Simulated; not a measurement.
Consider a 16-atom cell of (Zn,Hg)Se started in the zinc blende structure, site fractions Zn 0.500, Hg 0.500, short-range order -0.17 among the nearest mixed sites of the first mixed sublattice (0 is random, a negative value favours unlike neighbours), space group Ima2 at the end, an ordered arrangement that its symmetry holds. Its start:

```yaml
crystal:
  lattice:
    - [-0.00395, 6.00579, 6.01008]
    - [6.00612, 0.00000, 6.00612]
    - [6.01008, 6.00579, -0.00395]
  atoms:
    - { symbol: Zn, position: [0.00151, 0.99849, 0.00151] }
    - { symbol: Zn, position: [0.00642, 0.99850, 0.49658] }
    - { symbol: Zn, position: [0.00151, 0.49849, 0.00151] }
    - { symbol: Hg, position: [0.00923, 0.49956, 0.49165] }
    - { symbol: Hg, position: [0.49165, 0.99956, 0.00923] }
    - { symbol: Hg, position: [0.49517, 0.00483, 0.49517] }
    - { symbol: Zn, position: [0.49658, 0.49850, 0.00642] }
    - { symbol: Hg, position: [0.49517, 0.50483, 0.49517] }
    - { symbol: Se, position: [0.10608, 0.13187, 0.13017] }
    - { symbol: Se, position: [0.10914, 0.11145, 0.64047] }
    - { symbol: Se, position: [0.13017, 0.63187, 0.10608] }
    - { symbol: Se, position: [0.10914, 0.63894, 0.64047] }
    - { symbol: Se, position: [0.64047, 0.13894, 0.10914] }
    - { symbol: Se, position: [0.64842, 0.11636, 0.61885] }
    - { symbol: Se, position: [0.64047, 0.61145, 0.10914] }
    - { symbol: Se, position: [0.61885, 0.61636, 0.64842] }
```

The mixing enthalpy is taken against the end members in the zinc blende type, relaxed in the same cell and mesh.

All values below come from PBE (plane waves to 420 eV, PAW). Scalar-relativistic, without spin–orbit coupling; with elements this heavy it can move edges by tenths of an eV. Its k-point mesh 4×4×4, Fermi–Dirac width 0.01 eV.

```tsv
end member	weight	volume per atom (Å³)	PBE gap (eV)
ZnSe	0.500	23.56	1.15
HgSe	0.500	30.67	0.00
```

### Question
Predict the alloy's volume, bond lengths, mixing enthalpy and gap.

### Answer
volume per atom: 26.95 Å³
Se–Zn bonds (within 1.22 times the sum of covalent radii): 2.519 Å on average, from 2.470 to 2.552 (16)
Hg–Se bonds (within 1.22 times the sum of covalent radii): 2.681 Å on average, from 2.665 to 2.696 (16)
mixing enthalpy per site of the mixed sublattice: 51 meV
departure of the mean lattice parameter from Vegard's line: under 0.15 %, inside the noise of the relaxations
PBE gap over the mesh and listed points off it: closed or nearly so
